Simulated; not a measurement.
VN, alloy series

Take VN in the rock salt structure (space group Fm-3m, No. 225; a = 4.105 Å; ferromagnetic in this r2SCAN run, whereas real VN is a non-magnetic metal) as the base.

The other end (x = 1) is TaN in the rock salt structure (space group Fm-3m, No. 225): 10.62 Å³/atom, gap zero; this end may not be an ambient phase.

Ta replaces a fraction x of V; each row is one arrangement (x, atoms in the cell, starting space group or random), fully relaxed.

Method: r2SCAN, PAW, cutoff 500 eV, without spin-orbit coupling, earlier PAW set.

Notes on the quantities. mixing energy: to 0.01 eV only: unlike meshes or grids; deviation of the volume from the linear: Vegard-type) interpolation.

| change | mixing energy | deviation of the volume from the linear | largest site moment |
|---|---|---|---|
| base | – | – | 0.30 μB |
| x(Ta) = 0.25, 8 atoms, R-3m | -0.06 eV/atom | +4.4 % | 1.42 μB |
| x(Ta) = 0.667, 6 atoms, Immm | … | … | … |
| x(Ta) = 0.75, 8 atoms, C2/m | -0.08 eV/atom | +2.7 % | 1.67 μB |

Problem. Some entries are withheld; estimate them.

Solution. 
- x(Ta) = 0.667, 6 atoms, Immm, mixing energy: -0.10 eV/atom
- x(Ta) = 0.667, 6 atoms, Immm, deviation of the volume from the linear: +2.5 %
- x(Ta) = 0.667, 6 atoms, Immm, largest site moment: 1.64 μB

r2SCAN tends to over-magnetise metals, so the moments are not to be expected in real samples, and the mixing energies and volumes belong to these magnetic states. Other magnetic orders were not ruled out. Each cell is one ordered arrangement of few atoms, which overstates ordering effects compared with a random alloy. Stability against distortions was not tested. Starting moments died away, wholly or in part, for x(Ta) = 0.25, 8 atoms, R-3m and the base; another magnetic solution may exist. Spin-polarised in the final run: TaV3N4, base, Ta2VN3 and Ta3VN4; the other runs are not. This is not the structure that TaN has at room temperature and ambient pressure.
